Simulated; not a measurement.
We look at the energy of configuration A over configuration B. The value is E(A) − E(B).

Cell A: a slab of GaAs (zinc blende, F-43m) cut along (110), 62 atoms, rectangular cell of 8.03 × 11.35 Å (91.1 Å²), symmetry P1 within 0.02 Å, 16.0 Å thick under 16 Å of vacuum, in-plane vectors held at the crystal's; planes from bottom to top: As4 | Ga4 | Ga4As4 × 6 | H | HS | CH | H; added, foreign or displaced atoms, above the top plane and within the planes: five times Ga bound to 3 As at 2.43 Å; Ga bound to 3 As at 2.43–2.45 Å; Ga bound to 3 As at 2.39–2.44 Å; CH3S bound through S to 1 Ga at 2.26 Å; H bound to 1 As at 1.52 Å; spin state with PBE: run without spin, k-point mesh 3×2×1.
```yaml
crystal:
  lattice:
    - [8.02662, 0.00000, 0.00000]
    - [0.00000, 11.35136, 0.00000]
    - [0.00000, 0.00000, 31.74232]
  atoms:
    - { symbol: Ga, position: [0.99934, 0.96057, 0.27044] }
    - { symbol: As, position: [0.24944, 0.35471, 0.24823] }
    - { symbol: Ga, position: [0.99972, 0.46037, 0.27055] }
    - { symbol: As, position: [0.24950, 0.85454, 0.24868] }
    - { symbol: Ga, position: [0.49965, 0.96050, 0.27051] }
    - { symbol: As, position: [0.74955, 0.35447, 0.24868] }
    - { symbol: Ga, position: [0.49928, 0.46032, 0.27049] }
    - { symbol: As, position: [0.74948, 0.85516, 0.24799] }
    - { symbol: Ga, position: [0.24939, 0.24885, 0.31688] }
    - { symbol: As, position: [0.49946, 0.62289, 0.32047] }
    - { symbol: Ga, position: [0.24952, 0.74903, 0.31739] }
    - { symbol: As, position: [0.49938, 0.12290, 0.32059] }
    - { symbol: Ga, position: [0.74956, 0.24882, 0.31737] }
    - { symbol: As, position: [0.99953, 0.62294, 0.32055] }
    - { symbol: Ga, position: [0.74947, 0.74876, 0.31652] }
    - { symbol: As, position: [0.99957, 0.12281, 0.32053] }
    - { symbol: Ga, position: [0.99956, 0.99577, 0.38389] }
    - { symbol: As, position: [0.24945, 0.36980, 0.38215] }
    - { symbol: Ga, position: [0.99947, 0.49551, 0.38383] }
    - { symbol: As, position: [0.24944, 0.86970, 0.38279] }
    - { symbol: Ga, position: [0.49940, 0.99555, 0.38386] }
    - { symbol: As, position: [0.74950, 0.36978, 0.38268] }
    - { symbol: Ga, position: [0.49949, 0.49542, 0.38371] }
    - { symbol: As, position: [0.74950, 0.87003, 0.38168] }
    - { symbol: Ga, position: [0.24900, 0.24643, 0.44592] }
    - { symbol: As, position: [0.49970, 0.62112, 0.44639] }
    - { symbol: Ga, position: [0.24960, 0.74605, 0.44663] }
    - { symbol: As, position: [0.49973, 0.12208, 0.44643] }
    - { symbol: Ga, position: [0.75000, 0.24715, 0.44671] }
    - { symbol: As, position: [0.99902, 0.62158, 0.44649] }
    - { symbol: Ga, position: [0.74910, 0.74652, 0.44520] }
    - { symbol: As, position: [0.99925, 0.12157, 0.44653] }
    - { symbol: Ga, position: [0.00026, 0.99665, 0.50950] }
    - { symbol: As, position: [0.24942, 0.37009, 0.50958] }
    - { symbol: Ga, position: [0.99968, 0.49512, 0.50909] }
    - { symbol: As, position: [0.24883, 0.87027, 0.51036] }
    - { symbol: Ga, position: [0.49860, 0.99568, 0.50900] }
    - { symbol: As, position: [0.74971, 0.36885, 0.51107] }
    - { symbol: Ga, position: [0.49966, 0.49522, 0.50917] }
    - { symbol: As, position: [0.74997, 0.87122, 0.50851] }
    - { symbol: Ga, position: [0.24365, 0.24977, 0.57466] }
    - { symbol: As, position: [0.49635, 0.62380, 0.57216] }
    - { symbol: Ga, position: [0.24819, 0.75325, 0.57623] }
    - { symbol: As, position: [0.49729, 0.12562, 0.57182] }
    - { symbol: Ga, position: [0.75445, 0.24699, 0.57655] }
    - { symbol: As, position: [0.00258, 0.62148, 0.57283] }
    - { symbol: Ga, position: [0.75053, 0.74262, 0.57089] }
    - { symbol: As, position: [0.00063, 0.11786, 0.57321] }
    - { symbol: Ga, position: [0.02611, 0.99812, 0.63812] }
    - { symbol: As, position: [0.25039, 0.35389, 0.64371] }
    - { symbol: Ga, position: [0.99843, 0.45762, 0.62284] }
    - { symbol: As, position: [0.25022, 0.85081, 0.64636] }
    - { symbol: Ga, position: [0.48023, 0.96744, 0.62272] }
    - { symbol: As, position: [0.74782, 0.35380, 0.64503] }
    - { symbol: Ga, position: [0.49998, 0.45955, 0.62145] }
    - { symbol: As, position: [0.75709, 0.88130, 0.63116] }
    - { symbol: C, position: [0.19519, 0.09788, 0.72103] }
    - { symbol: S, position: [0.99239, 0.11366, 0.69548] }
    - { symbol: H, position: [0.29196, 0.14432, 0.70313] }
    - { symbol: H, position: [0.18416, 0.13895, 0.75216] }
    - { symbol: H, position: [0.22908, 0.00505, 0.72505] }
    - { symbol: H, position: [0.73485, 0.79845, 0.66854] }
```

Cell B: a slab of GaAs (zinc blende, F-43m) cut along (110), 62 atoms, rectangular cell of 8.03 × 11.35 Å (91.1 Å²), symmetry P1 within 0.02 Å, 16.0 Å thick under 16 Å of vacuum, in-plane vectors held at the crystal's; planes from bottom to top: As4 | Ga4 | Ga4As4 × 5 | Ga4 | As4 | CH3S | H, its two faces unlike (dipole correction applied); added, foreign or displaced atoms, above the top plane and within the planes: four times Ga bound to 3 As at 2.43 Å; two times Ga bound to 3 As at 2.43–2.44 Å; Ga bound to 3 As at 2.42–2.44 Å; CH4S bound through S to 1 Ga at 2.58 Å; spin state with PBE: run without spin, k-point mesh 3×2×1.
```yaml
crystal:
  lattice:
    - [8.02662, 0.00000, 0.00000]
    - [0.00000, 11.35136, 0.00000]
    - [0.00000, 0.00000, 32.07097]
  atoms:
    - { symbol: Ga, position: [0.99723, 0.96401, 0.26891] }
    - { symbol: As, position: [0.24717, 0.35797, 0.24713] }
    - { symbol: Ga, position: [0.99723, 0.46389, 0.26891] }
    - { symbol: As, position: [0.24730, 0.85824, 0.24716] }
    - { symbol: Ga, position: [0.49724, 0.96406, 0.26901] }
    - { symbol: As, position: [0.74724, 0.35807, 0.24708] }
    - { symbol: Ga, position: [0.49719, 0.46384, 0.26886] }
    - { symbol: As, position: [0.74716, 0.85831, 0.24710] }
    - { symbol: Ga, position: [0.24720, 0.25236, 0.31513] }
    - { symbol: As, position: [0.49721, 0.62636, 0.31832] }
    - { symbol: Ga, position: [0.24729, 0.75246, 0.31513] }
    - { symbol: As, position: [0.49724, 0.12641, 0.31858] }
    - { symbol: Ga, position: [0.74724, 0.25241, 0.31507] }
    - { symbol: As, position: [0.99726, 0.62646, 0.31838] }
    - { symbol: Ga, position: [0.74717, 0.75241, 0.31505] }
    - { symbol: As, position: [0.99719, 0.12640, 0.31841] }
    - { symbol: Ga, position: [0.99713, 0.99904, 0.38101] }
    - { symbol: As, position: [0.24725, 0.37334, 0.37974] }
    - { symbol: Ga, position: [0.99731, 0.49915, 0.38098] }
    - { symbol: As, position: [0.24718, 0.87332, 0.37978] }
    - { symbol: Ga, position: [0.49726, 0.99896, 0.38118] }
    - { symbol: As, position: [0.74732, 0.37340, 0.37968] }
    - { symbol: Ga, position: [0.49725, 0.49907, 0.38091] }
    - { symbol: As, position: [0.74719, 0.87319, 0.37969] }
    - { symbol: Ga, position: [0.24696, 0.24984, 0.44289] }
    - { symbol: As, position: [0.49708, 0.62521, 0.44284] }
    - { symbol: Ga, position: [0.24732, 0.75044, 0.44309] }
    - { symbol: As, position: [0.49739, 0.12528, 0.44313] }
    - { symbol: Ga, position: [0.74762, 0.25003, 0.44284] }
    - { symbol: As, position: [0.99731, 0.62531, 0.44296] }
    - { symbol: Ga, position: [0.74714, 0.75025, 0.44297] }
    - { symbol: As, position: [0.99726, 0.12482, 0.44299] }
    - { symbol: Ga, position: [0.99761, 0.99938, 0.50513] }
    - { symbol: As, position: [0.24684, 0.37255, 0.50623] }
    - { symbol: Ga, position: [0.99742, 0.49872, 0.50477] }
    - { symbol: As, position: [0.24757, 0.87385, 0.50631] }
    - { symbol: Ga, position: [0.49749, 0.99950, 0.50522] }
    - { symbol: As, position: [0.74694, 0.37339, 0.50603] }
    - { symbol: Ga, position: [0.49646, 0.49855, 0.50463] }
    - { symbol: As, position: [0.74763, 0.87387, 0.50608] }
    - { symbol: Ga, position: [0.24564, 0.25116, 0.57081] }
    - { symbol: As, position: [0.49750, 0.62719, 0.56676] }
    - { symbol: Ga, position: [0.24778, 0.75365, 0.57102] }
    - { symbol: As, position: [0.49721, 0.12613, 0.56818] }
    - { symbol: Ga, position: [0.74874, 0.25155, 0.57029] }
    - { symbol: As, position: [0.99843, 0.62724, 0.56713] }
    - { symbol: Ga, position: [0.74778, 0.75251, 0.57036] }
    - { symbol: As, position: [0.99656, 0.12457, 0.56768] }
    - { symbol: Ga, position: [0.99233, 0.97531, 0.62275] }
    - { symbol: As, position: [0.24993, 0.35915, 0.63868] }
    - { symbol: Ga, position: [0.00101, 0.46546, 0.61657] }
    - { symbol: As, position: [0.24419, 0.85847, 0.63866] }
    - { symbol: Ga, position: [0.49478, 0.96207, 0.61729] }
    - { symbol: As, position: [0.74932, 0.36112, 0.63774] }
    - { symbol: Ga, position: [0.49795, 0.46554, 0.61612] }
    - { symbol: As, position: [0.74424, 0.85527, 0.63808] }
    - { symbol: C, position: [0.79690, 0.09938, 0.71214] }
    - { symbol: S, position: [0.00403, 0.10329, 0.68914] }
    - { symbol: H, position: [0.80605, 0.11894, 0.74550] }
    - { symbol: H, position: [0.72728, 0.16958, 0.69631] }
    - { symbol: H, position: [0.73793, 0.01367, 0.70658] }
    - { symbol: H, position: [0.06912, 0.01147, 0.71076] }
```

Computed with an electronic-structure code (plane waves, PAW), the program's default PAW set, cutoff 420 eV, 500 eV for r2SCAN. The structures are at rest with PBE+D3(BJ), within the held lattices; other levels are single points on them. Neutral cells; Fermi-Dirac smearing of at most 0.05 eV in the solids, energies taken to zero width. The lattices are those relaxed with PBE+D3(BJ), so at other levels the solids can be strained, which adds to the spread. Larger cells are relaxed from a start prepared with the learned potential CHGNet, on a coarser mesh till forces fall under 0.03 eV/Å, which some starts already meet. A dispersion term (D3(BJ), or D4 for r2SCAN) was computed beside these levels and is taken off wherever the name lacks it. The PAW files were made for PBE and serve at the other functionals too. Space groups of crystals are read within 0.01 Å. No zero-point or thermal terms. The structures are the rest points that the relaxations reached, not proven lowest. Values are for these cell sizes.

**Question.** What value does PBE give?

**Answer.** -0.03 eV for A less B, too close to call.

**Question.** List the value at the remaining levels and say how far they part.

**Answer.** 
```
Method      value (eV)  less PBE
----------  ----------  --------
PBE+D3(BJ)       -0.05     -0.02
r2SCAN           -0.08     -0.05
r2SCAN+D4        -0.08     -0.05
```

The levels shown span only 0.05 eV, too little to tell them apart.

The program is a quantum-chemistry and plane-wave code.
